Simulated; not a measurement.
Consider K in the bcc (W type) structure (space group Im-3m, No. 229; a = 5.2123 Å).

Modification: full substitution K → Na, then cell and atoms are relaxed.

Levels (PAW): PBEsol (420 eV, scalar-relativistic without spin-orbit coupling); r2SCAN (500 eV, scalar-relativistic without spin-orbit coupling).

The geometry is relaxed with PBEsol.

| Quantity | Value |
|---|---|
| PBEsol pressure | 0.0 GPa |

Problem. What does r2SCAN give at this geometry for the pressure?

Solution. The pressure goes from zero to 0.3 GPa.

Single points use the geometry relaxed with PBEsol. Their cutoffs differ, which shifts pressures a little. Stability against distortions was not tested.
